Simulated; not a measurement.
Consider N vacancy in epsilon TaN, neutral cell. These are PBE, PAW (plane waves to 420 eV) values and carry that method's errors.

Cell of 72 host sites held at the relaxed PBE lattice; a 2×2×3 k-point mesh shifted by half a step along c; Fermi-Dirac width 0.10 eV, spin-restricted; finite-size errors left in. No zero-point or tunnelling terms. Spin-orbit coupling is left out. Forms of the defect that were not tried may lie lower.

Barriers: single points on a 4×4×4 k-point mesh shifted by half a step along c at the bands' geometries (they differ from the bands' own by up to 0.11 eV, and are uncertain by about as much).

The step: a nearby N atom hops onto the vacant site. Atoms about the jump, Cartesian Å from the middle of the jump, before and after:

```tsv
atom	x0	y0	z0	x1	y1	z1
N1	-0.25	-1.35	0.00	0.25	1.35	0.00
Ta2	0.77	-0.13	-1.46	0.79	-0.14	-1.46
Ta3	-1.70	1.38	0.00	-1.80	1.33	0.00
Ta4	0.77	-0.13	1.46	0.79	-0.14	1.46
Ta5	-1.83	-1.62	-1.46	-1.82	-1.65	-1.46
N6	-2.83	-0.35	0.00	-2.85	-0.43	0.00
N7	0.25	1.38	-2.96	0.22	1.39	-2.93
N8	-0.25	-1.37	-2.93	-0.26	-1.34	-2.96
Ta9	-1.80	1.38	-2.91	-1.83	1.37	-2.92
N10	2.33	-0.40	0.00	2.36	-0.41	0.00
Ta11	0.77	2.89	-1.46	0.78	2.89	-1.46
Ta12	-1.83	-1.62	1.46	-1.82	-1.65	1.46
N13	-2.85	-0.38	-2.92	-2.87	-0.39	-2.93
Ta14	0.77	2.89	1.46	0.78	2.89	1.46
```

Predict the transition state.


```csv
atom,x,y,z
N1,-0.47,0.30,-0.55
Ta2,1.00,-0.29,-1.57
Ta3,-1.94,1.37,0.11
Ta4,0.69,-0.13,1.38
Ta5,-1.74,-1.61,-1.39
N6,-2.91,-0.44,0.05
N7,0.26,1.38,-2.94
N8,-0.22,-1.36,-2.97
Ta9,-1.80,1.41,-2.93
N10,2.36,-0.46,0.01
Ta11,0.78,2.86,-1.44
Ta12,-1.87,-1.66,1.52
N13,-2.81,-0.36,-2.87
Ta14,0.78,2.90,1.48
```
It lies 3.82 eV above the start and 3.82 eV above the end. The saddle point's order was not checked. Symmetry-equivalent saddle points exist between the same ends.
